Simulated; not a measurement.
**AlN: energy against volume**

AlN (zinc blende, F-43m, 10.671 Å³/atom at rest, cube axes along x, y and z) under an equal strain ε along all three axes. PBE in a plane-wave DFT program (PAW, default set), 420 eV, 13×13×13 Γ-centred mesh, Fermi-Dirac smearing 0.05 eV; ions are relaxed within the symmetry of each cell.

Here V stands for volume and E for E less E0.

| volume (Å³/atom) | E less E0 (meV/atom) | pressure (GPa) |
|---|---|---|
| 10.044 | 24.52 | 13.14 |
| 10.198 | 13.57 | 9.55 |
| 10.354 | 5.96 | 6.16 |
| 10.512 | 1.48 | 2.98 |
| 10.671 | 0.00 | 0.00 |
| 10.832 | 1.42 | -2.80 |
| 10.994 | 5.59 | -5.42 |
| 11.159 | 12.43 | -7.88 |
| 11.324 | 21.77 | -10.18 |
| 11.661 | ? | ? |

Taking the third-order Birch-Murnaghan form, a cubic in V^(-2/3) for E over the 9 complete rows: With u = V^(-2/3) - 0.206, the rows have u = 0.008814, 0.006646, 0.004504, 0.002390, 0.000315, -0.001735, -0.003746, -0.005745, -0.007695. Least squares gives E = 0.032 - 212.10·u + 339241·u² - 16604·u³. Residuals (row less fit): 0.014, -0.032, 0.003, 0.017, 0.001, -0.001, 0.002, -0.020, 0.011; standard error 0.020 (degrees of freedom: 5). Its minimum lies at u = 0.000313, so V0 = (0.206313)^(-3/2) = 10.67. There d²E/du² = 678500, so B0 = (4/9) × 10.67^(-7/3) × 678500 × 0.160218 = 193 GPa (the last factor turns the table's units into GPa).

Estimate the missing E (V = 11.661); what did the run itself give?

u = -0.011534, so E = 0.032 - 212.10 × (-0.011534) + 339241 × (-0.011534)² - 16604 × (-0.011534)³ = 47.634 meV/atom. The calculation gives 47.64 meV/atom, 0.006 meV/atom above the prediction (0.0 % of the range of E in the table). The row lies outside the fitted rows, so this is an extrapolation. From the scatter of the fitted rows alone, a prediction at this place has a standard error of 0.082 meV/atom, so the miss is 0.1 times that.

Other structures, which can take over under pressure, weren't tried. AlN is here a metastable form; wurtzite is the usual one. Rows are the converged runs of the series near zero and its far end; series whose fitted rows scatter by over a few per cent of the range, as at a crossing or softening among them, aren't shown in this form.
